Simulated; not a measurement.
# Response to strain in SnO

Base system: SnO (space group P4/nmm, No. 129; a = 3.769 Å, c = 4.557 Å; layered, stacked along the Cartesian z axis; relaxed with 0.1 eV smearing).

Strains are applied to the cell and any free atomic positions relax.

Method: Kohn–Sham DFT with the PBEsol-D3(BJ) functional, run with PAW and 420 eV plane waves, scalar-relativistic without spin-orbit coupling.

Notes on the quantities. energy relative to the base: free energy F; pressure: mean of the normal stresses, compression positive.

| variant | energy relative to the base | largest internal atomic displacement | pressure | volume per atom |
|---|---|---|---|---|
| base | 0 meV/atom | – | 0.0 GPa | 16.18 Å³ |
| isotropic strain −3.00 % | +27 meV/atom | 0.061 Å | 6.7 GPa | 14.77 Å³ |
| isotropic strain −2.40 % | +17 meV/atom | 0.049 Å | 5.1 GPa | 15.04 Å³ |
| isotropic strain −1.80 % | +9.1 meV/atom | 0.037 Å | 3.6 GPa | 15.32 Å³ |
| isotropic strain −1.20 % | +4.0 meV/atom | 0.025 Å | 2.3 GPa | 15.60 Å³ |
| isotropic strain −0.60 % | +1.0 meV/atom | 0.013 Å | 1.1 GPa | 15.89 Å³ |

No phonon test of stability was made. All final runs are without spin polarisation.
